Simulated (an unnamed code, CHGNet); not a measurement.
## SnS₂ (P6₃mc, No. 186; cell taken from a computed entry): properties by level of theory

```json
[
 {"level (code)": "CHGNet 0.3.0", "lattice constant a (Å)": "?", "lattice parameter c (Å)": "?"},
 {"level (code)": "LDA (unnamed code)", "lattice constant a (Å)": "3.631", "lattice parameter c (Å)": "?"},
 {"level (code)": "PBEsol (unnamed code)", "lattice constant a (Å)": "3.651", "lattice parameter c (Å)": "12.157"}
]
```

Task: Some entries are withheld; supply them.

Result: 
- CHGNet 0.3.0, lattice constant a (Å): 3.727
- CHGNet 0.3.0, lattice parameter c (Å): 12.751
- LDA (unnamed code), lattice parameter c (Å): 11.425

Caveats: the relaxation could not lower the start's symmetry, so the cell can be a saddle point above a distorted one (CHGNet 0.3.0). The unnamed code's density-functional and Hartree–Fock values are scalar-relativistic unless marked +SOC, with PAW data made under PBE.

The computed numbers hold no vibrational or temperature effects.
